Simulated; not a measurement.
Step 1 of the relaxation of K interstitial in alpha quartz, charge +1: positions (Å) and forces (eV/Å). Level of theory: PBE, PAW (plane waves to 420 eV). Γ-point k-points, no spin polarisation. The relaxation began from host sites, with small random moves. Other starts of this defect can end lower.

```
244
Lattice="15.0634 0.0000 0.0000 -7.5317 13.0453 0.0000 0.0000 0.0000 16.5285" Properties=species:S:1:pos:R:3:forces:R:3 pbc="T T T"
Si    -1.1881     2.0725     1.8333   -0.5020    0.0050   -0.3875
Si     2.3891    -0.0431     3.7145   -2.0366   -2.0425   -2.3063
Si     1.3080     2.2825     0.0013    0.1564   -0.4207   -0.6604
O     -1.0782     3.2324     2.9646    0.4497    0.5054    0.4474
O      0.2485     1.7955     1.1302   -0.0190   -0.0073    0.1744
O      1.4575     1.0942     4.3239   -0.2102    0.7167    1.1158
O      0.8455     3.6043     4.8258   -0.6859    1.0014   -1.2522
O      3.2859     0.6799     2.5680    0.4454   -0.3078   -0.2893
O      2.7513     2.5548     0.7051    0.3708   -0.4099    0.8489
Si    -1.1935     2.0803     7.3492   -0.6550   -0.3780    0.3080
Si     2.3874     0.0066     9.1846   -0.0453   -0.3048    0.4489
Si     1.3031     2.2183     5.4967   -1.4198    0.9526    0.7635
O     -1.0633     3.2354     8.4814   -0.0657   -0.1361   -0.1848
O      0.2386     1.8093     6.6366    0.3000   -0.4893   -0.1331
O      1.4418     1.1062     9.8949    0.0110    0.1208   -0.1103
O      0.8349     3.6578    10.3076    0.0428    0.0421   -0.0401
O      3.3039     0.7346     8.0296   -0.3267   -1.4697    0.3851
O      2.7138     2.5890     6.2288    0.9046   -0.5528    0.7672
Si    -1.2010     2.0802    12.8541    0.1043   -0.6757    0.0339
Si     2.4006    -0.0035    14.6885   -0.2850    0.0901    0.0528
Si     1.3124     2.2847    11.0181    0.0924   -0.1950    0.2923
O     -1.0775     3.2357    13.9805    0.1485    0.2443    0.2870
O      0.2462     1.8002    12.1420   -0.3268    0.0562    0.1461
O      1.4412     1.1054    15.3910   -0.0377    0.3582    0.4316
O      0.8352     3.6584    15.8175    0.0473   -0.1043    0.2571
O      3.3395     0.6869    13.5690    0.2896    0.2225   -0.3236
O      2.7466     2.5496    11.7292    0.2975   -0.1067    0.1183
Si    -3.7149     6.4163     1.8361    0.0155    0.0548   -0.4632
Si    -0.1141     4.3564     3.6754   -0.2190   -0.8545    0.3668
Si    -1.1981     6.6325     0.0034   -0.2362   -0.3231   -0.4325
O     -3.5807     7.5803     2.9602    0.1809    0.4535    0.4039
O     -2.2729     6.1582     1.1303    0.0199   -0.0412    0.1104
O     -1.0741     5.4681     4.3767    0.2702   -0.2349    0.0174
O     -1.6911     8.0062     4.8020    0.2212   -0.1182    0.2933
O      0.8197     5.0370     2.5405    0.1646   -0.1647    0.1814
O      0.2404     6.8931     0.6969    0.4853   -0.0740    0.5116
Si    -3.6992     6.4249     7.3446   -0.6852   -0.0401    0.1340
Si    -0.1117     4.3418     9.1845   -0.1264    0.2790    0.2555
Si    -1.1903     6.6288     5.5142   -0.5606   -0.0859    0.0228
O     -3.5881     7.5838     8.4831    0.1032    0.0370   -0.0944
O     -2.2730     6.1450     6.6450    0.5864    0.1050   -0.4028
O     -1.0641     5.4542     9.8882   -0.0506    0.0398   -0.0442
O     -1.6744     8.0095    10.3158   -0.1106    0.1751   -0.3092
O      0.8252     5.0409     8.0598    0.2349    0.3089   -0.4569
O      0.2438     6.8975     6.2065    0.1745    0.0421    0.0471
Si    -3.7127     6.4187    12.8488    0.1217    0.2463    0.3148
Si    -0.1181     4.3411    14.6973   -0.3333    0.4047   -0.3500
Si    -1.1928     6.6264    11.0111   -0.2437   -0.2919    0.4783
O     -3.5765     7.5817    13.9930   -0.0819   -0.1637   -0.1601
O     -2.2747     6.1566    12.1503    0.3236    0.0519   -0.3882
O     -1.0775     5.4637    15.3926    0.0879   -0.0016    0.1836
O     -1.6849     8.0131    15.8279    0.2085   -0.1000    0.2339
O      0.8243     5.0367    13.5686    0.1605    0.3109   -0.2030
O      0.2359     6.8905    11.7287    0.0877    0.0582   -0.0808
Si    -6.2226    10.7756     1.8407   -0.2288   -0.7009   -0.6526
Si    -2.6205     8.6919     3.6728   -0.3106   -0.3558   -0.6409
Si    -3.7133    10.9736     0.0065   -0.0436   -0.3537   -0.7132
O     -6.1001    11.9372     2.9650    0.2805    0.2466    0.6064
O     -4.7818    10.5006     1.1393   -0.0680    0.1294    0.1740
O     -3.5741     9.8118     4.3749   -0.0693   -0.1519   -0.5555
O     -4.1418    12.3857     4.8050   -0.0173   -0.3928    0.1970
O     -1.6868     9.3925     2.5358    0.0474    0.2461    0.1890
O     -2.2758    11.2388     0.7061    0.2727    0.1737    0.3574
Si    -6.2219    10.7647     7.3524    0.2318    0.1651   -0.2856
Si    -2.6219     8.6915     9.1788   -0.4719    0.2300    0.6414
Si    -3.6599    10.9713     5.4725   -2.8889   -1.3768    1.1983
O     -6.0920    11.9428     8.4772    0.0230   -0.0691   -0.2439
O     -4.7737    10.4918     6.6386    0.5935    0.6320   -0.9172
O     -3.5819     9.8161     9.8925    0.3121   -0.4243   -0.3988
O     -4.1920    12.3469    10.3085   -0.1567    0.5792   -0.4906
O     -1.6852     9.3835     8.0441    0.1160    0.4063   -0.4041
O     -2.2893    11.2336     6.1597    2.6706    0.4193    1.6720
Si    -6.2206    10.7738    12.8483    0.1501   -0.1106    0.3033
Si    -2.6221     8.6915    14.6961   -0.1655    0.0801   -0.3371
Si    -3.7145    10.9766    11.0226    0.6577   -0.2129    0.1096
O     -6.0837    11.9366    13.9856   -0.1084   -0.2293   -0.1537
O     -4.7746    10.5048    12.1440   -0.3527   -0.0359    0.2586
O     -3.5726     9.8076    15.3974   -0.1314    0.2864    0.3091
O     -4.1864    12.3520    15.8172    0.0799   -0.0726    0.3071
O     -1.6816     9.3803    13.5560    0.0146    0.0979    0.0305
O     -2.2590    11.2424    11.7228   -0.5030    0.0871   -0.3185
Si     3.8104     2.0162     1.8517   -0.9589    2.3183   -2.5547
Si     7.3992     0.0439     3.6350    1.1802   -1.3508    2.1529
Si     6.3322     2.2730     0.0080   -0.3136    0.3836   -0.8282
O      4.0033     3.2477     2.9420   -0.8140   -0.5148   -0.6073
O      5.2078     1.8188     1.1176    1.0937   -0.5368   -0.0784
O      6.4466     1.1657     4.4000    0.7451   -1.0060   -0.6278
O      5.8204     3.6420     4.7539    0.7889   -1.2388    1.8180
O      8.3594     0.6912     2.5509    0.2854    0.4613   -0.4835
O      7.7700     2.5534     0.7028    0.0129   -0.2485    0.4623
Si     3.8550     2.0258     7.3237   -2.3294    3.4490    3.4777
Si     7.4190    -0.0026     9.1754    0.0256    0.2374    0.9515
Si     6.3737     2.3101     5.5403    1.0071    0.9747    0.6765
O      3.9572     3.2409     8.4809   -0.2019   -1.1864   -1.3079
O      5.2694     1.7711     6.6915    2.5046    0.2065   -1.3441
O      6.4679     1.1140     9.8927    0.0054   -0.1294   -0.2382
O      5.8458     3.6657    10.3128    0.0901   -0.2083    0.0640
O      8.3637     0.6842     8.0560    0.1305    0.4406   -0.5855
O      7.7827     2.5434     6.2124    0.2780    0.3231    0.1874
Si     3.8316     2.0675    12.8581   -0.5928    0.0962    0.0450
Si     7.4107    -0.0083    14.6916    0.2036    0.2961   -0.0062
Si     6.3300     2.2806    11.0247    0.1610    0.1140   -0.0171
O      3.9448     3.2309    13.9906    0.0147   -0.0390   -0.0303
O      5.2631     1.8053    12.1586    0.2428   -0.0563   -0.2085
O      6.4529     1.1148    15.3943    0.0103    0.0168    0.2959
O      5.8441     3.6641    15.8200    0.2255   -0.5093    0.4120
O      8.3642     0.6918    13.5689   -0.0400    0.1075   -0.0394
O      7.7730     2.5523    11.7182    0.0576   -0.0679    0.1284
Si     1.3145     6.4121     1.8380    0.0733    0.6884   -0.4993
Si     4.8709     4.3882     3.7037    3.2393   -1.0587   -4.1456
Si     3.8276     6.6232    -0.0084   -0.0270   -0.0210   -0.1670
O      1.4431     7.5876     2.9755   -0.1411   -0.4690   -0.2363
O      2.7560     6.1443     1.1255   -0.2567   -0.0319    0.2445
O      3.9922     5.4188     4.3665   -2.8805    3.4763    2.5658
O      3.3305     8.0091     4.8032    0.3614   -0.5517    0.2279
O      5.8566     5.0353     2.5454   -0.3513   -0.0921    0.4932
O      5.2578     6.9008     0.7034    0.3895   -0.1479    0.3450
Si     1.3081     6.4227     7.3394    0.1474   -0.0204    0.6512
Si     4.9081     4.3490     9.1747   -0.3457    0.3753    0.8088
Si     3.8221     6.6266     5.5012    0.3195    0.2476    0.4391
O      1.4476     7.5893     8.4762   -0.2711   -0.4294   -0.3963
O      2.7604     6.1552     6.6439    0.0494   -0.1286   -0.3666
O      3.9485     5.4658     9.8945    0.2749   -0.4207   -0.4989
O      3.3321     8.0018    10.3180    0.0118    0.2032   -0.0750
O      5.8550     5.0323     8.0513    0.1591    0.0226   -0.3635
O      5.2725     6.8968     6.2157   -0.6275   -0.2431   -0.5409
Si     1.3152     6.4295    12.8532    0.0010   -0.5562    0.1608
Si     4.8977     4.3444    14.6867    0.0488    0.0924   -0.0576
Si     3.8286     6.6319    11.0162   -0.2016   -0.3069    0.3844
O      1.4373     7.5904    13.9794    0.1373    0.2555    0.2004
O      2.7576     6.1430    12.1516   -0.0224    0.1318   -0.0765
O      3.9505     5.4568    15.3890   -0.1261    0.1537    0.1665
O      3.3471     8.0066    15.8197   -0.1521    0.0727   -0.0741
O      5.8450     5.0464    13.5645   -0.0497   -0.2179   -0.0076
O      5.2660     6.8927    11.7159    0.1180    0.0644    0.0655
Si    -1.1977    10.7781     1.8347    0.2725   -0.6284   -0.7134
Si     2.3889     8.6995     3.6805    0.1161    0.2522   -0.7411
Si     1.3158    10.9679     0.0074    0.2696    0.1635   -0.4672
O     -1.0325    11.9636     2.9325   -0.7385    0.1046    0.2312
O      0.2474    10.4917     1.1296   -0.4668    0.0370    0.3758
O      1.4392     9.8089     4.3695   -0.1723    0.3252    0.3673
O      0.8341    12.3535     4.8109   -1.0717    0.9990   -1.0028
O      3.3342     9.3883     2.5342   -0.2081   -0.3150    0.3996
O      2.7606    11.2457     0.7099   -0.4121    0.0331   -0.2196
Si    -1.2022    10.7697     7.3390    0.1696    0.0256    0.0696
Si     2.3962     8.6893     9.1862    0.1313    0.6962   -0.0259
Si     1.3212    10.9742     5.5147    0.1252   -0.0479   -0.4216
O     -1.0679    11.9387     8.4840   -0.4979   -0.5887   -0.8220
O      0.2439    10.5021     6.6321   -0.5710   -0.0062    0.2744
O      1.4453     9.8146     9.8908    0.0738   -0.2203   -0.1815
O      0.8318    12.3519    10.3057   -0.1554    0.2554   -0.1999
O      3.3386     9.3873     8.0425   -0.1240   -0.0638    0.1304
O      2.7580    11.2355     6.2170   -0.2868    0.1486   -0.3208
Si    -1.1991    10.7643    12.8486    0.0414    0.0544    0.4503
Si     2.3921     8.7056    14.6937    0.2036   -0.4596   -0.2579
Si     1.3133    10.9817    11.0179    0.0564   -0.3536    0.2439
O     -1.0759    11.9414    13.9870   -0.1289   -0.3881   -0.2384
O      0.2350    10.4975    12.1458    0.2712    0.0653   -0.1561
O      1.4358     9.8002    15.3986   -0.1310    0.3724    0.2889
O      0.8295    12.3580    15.8312   -0.0320   -0.1664    0.1144
O      3.3475     9.3867    13.5587   -0.2406   -0.2565    0.2400
O      2.7499    11.2511    11.7233    0.0670   -0.0515    0.1119
Si     8.8414     2.0659     1.8409    0.5235    0.8442   -0.5382
Si    12.4367     0.0068     3.6672   -0.1949   -0.0869    0.0638
Si    11.3524     2.2688    -0.0040    0.2401    0.2409   -0.3916
O      8.9654     3.2361     2.9744   -0.0808   -0.2151   -0.0417
O     10.2794     1.8030     1.1241   -0.3514   -0.0890    0.3215
O     11.4736     1.1138     4.3755    0.0680    0.1057    0.0742
O     10.8629     3.6594     4.7998    0.2196   -0.1764    0.3260
O     13.3898     0.6929     2.5426    0.0575   -0.0105    0.0207
O     12.7976     2.5507     0.6980    0.1071   -0.1538    0.2248
Si     8.8452     2.0748     7.3547    1.0831   -0.4517    0.4954
Si    12.4408    -0.0070     9.1841   -0.6034    0.2690    0.0766
Si    11.3572     2.2840     5.5133    0.1579   -0.1882   -0.3887
O      8.9671     3.2309     8.4822   -0.0672    0.0659   -0.1426
O     10.2938     1.8033     6.6388   -0.6792    0.0616    0.3118
O     11.4879     1.1181     9.8884    0.0814   -0.1922   -0.2018
O     10.8703     3.6660    10.3164   -0.1145    0.1056   -0.2487
O     13.3781     0.6912     8.0600    0.3354    0.4176   -0.4664
O     12.8006     2.5491     6.2082    0.1606    0.0150    0.1072
Si     8.8451     2.0805    12.8595    0.0927   -0.3900   -0.3513
Si    12.4371    -0.0057    14.6988   -0.2052    0.1729   -0.4623
Si    11.3528     2.2838    11.0162    0.1502   -0.1521    0.0536
O      8.9651     3.2383    13.9801    0.0870    0.2615    0.2472
O     10.2896     1.8075    12.1442   -0.4133    0.0096    0.2347
O     11.4797     1.1098    15.3889   -0.1171    0.1511    0.2473
O     10.8737     3.6576    15.8147    0.0533   -0.2288    0.1577
O     13.3774     0.6867    13.5680    0.2354    0.3726   -0.2659
O     12.7924     2.5376    11.7252   -0.0109    0.1336   -0.1206
Si     6.3437     6.4235     1.8368   -0.3263    0.0361   -0.2878
Si     9.9246     4.3510     3.6816   -0.1580    0.1692   -0.3966
Si     8.8369     6.6224     0.0004    0.5616   -0.0820   -0.4893
O      6.4531     7.5894     2.9705    0.1536    0.1131    0.0874
O      7.7797     6.1547     1.1249   -0.4262   -0.1641    0.4671
O      8.9669     5.4582     4.3862   -0.0912    0.0092    0.0367
O      8.3540     8.0122     4.8065    0.0622   -0.0926    0.0736
O     10.8633     5.0422     2.5465   -0.0523   -0.1468    0.0988
O     10.2850     6.8926     0.6966    0.0100   -0.0372    0.1764
Si     6.3374     6.4122     7.3460    0.1759    0.4773    0.3428
Si     9.9263     4.3538     9.1755   -0.0898    0.0490    0.6951
Si     8.8405     6.6289     5.5153    0.1567    0.1251   -0.3750
O      6.4584     7.5870     8.4685    0.1555    0.0698    0.0264
O      7.7780     6.1590     6.6395   -0.2525   -0.2412    0.1834
O      8.9687     5.4581     9.8964    0.0971   -0.1404   -0.2365
O      8.3519     8.0038    10.3170    0.0712    0.0331   -0.0483
O     10.8737     5.0422     8.0594    0.1336    0.1853   -0.3633
O     10.2783     6.8952     6.2090    0.4307   -0.0335    0.3041
Si     6.3269     6.4177    12.8537    0.4093    0.1215   -0.1563
Si     9.9291     4.3471    14.6842   -0.0690    0.0503    0.0057
Si     8.8485     6.6254    11.0275   -0.2224    0.0107   -0.2747
O      6.4652     7.5776    13.9865   -0.0581    0.0720    0.0004
O      7.7794     6.1575    12.1467   -0.4660   -0.0893    0.3311
O      8.9779     5.4539    15.3979   -0.0878    0.0897    0.0893
O      8.3574     7.9984    15.8273   -0.2752    0.3654   -0.2885
O     10.8726     5.0371    13.5525   -0.0738   -0.0801    0.0137
O     10.2770     6.8985    11.7254    0.2786    0.0861    0.0818
Si     3.8167    10.7676     1.8405    0.6222   -0.0119   -0.3190
Si     7.4160     8.7055     3.6747   -0.2853   -0.3103   -0.0148
Si     6.3439    10.9706     0.0004   -0.8483    0.1348   -0.4153
O      3.9524    11.9375     2.9597    0.0599    0.1589    0.2003
O      5.2632    10.4930     1.1246   -0.1396    0.0790    0.1591
O      6.4617     9.8172     4.3794    0.0266   -0.1708   -0.2144
O      5.8476    12.3628     4.8065    0.0430    0.0009   -0.0425
O      8.3624     9.3907     2.5501    0.1499    0.2609   -0.1281
O      7.7692    11.2369     0.7013    0.6323    0.1123    0.4606
Si     3.8247    10.7769     7.3411    0.1245   -0.3948    0.5306
Si     7.4215     8.7017     9.1847   -0.4238   -0.3090    0.1377
Si     6.3358    10.9750     5.5008   -0.5176    0.0624    0.5520
O      3.9412    11.9332     8.4762    0.1055    0.1877    0.0698
O      5.2622    10.4957     6.6487    0.4419    0.1369   -0.4568
O      6.4633     9.8157     9.8836    0.0780   -0.0758   -0.0955
O      5.8496    12.3543    10.3046    0.1900   -0.1170    0.1995
O      8.3653     9.3913     8.0578    0.0596   -0.0263   -0.0971
O      7.7680    11.2490     6.2134    0.3736    0.0158    0.1695
Si     3.8187    10.7628    12.8574    0.1506    0.5766   -0.0440
Si     7.4084     8.6983    14.6853    0.2645   -0.1577    0.1781
Si     6.3388    10.9791    11.0138   -0.3883   -0.2271    0.4340
O      3.9458    11.9417    13.9859   -0.0925   -0.3152   -0.1488
O      5.2592    10.4929    12.1544    0.3656    0.1547   -0.3811
O      6.4570     9.8121    15.3902    0.0692    0.0114    0.0372
O      5.8436    12.3609    15.8210    0.4313   -0.5140    0.5567
O      8.3687     9.3875    13.5633   -0.0240    0.1233   -0.0778
O      7.7759    11.2512    11.7214   -0.0335    0.0169   -0.0723
K      4.1258     1.6491     4.6255   -0.3261   -0.7390   -0.7110
```

The cell's energy here lies 3.52 eV above the relaxed end, reached after 15 steps.
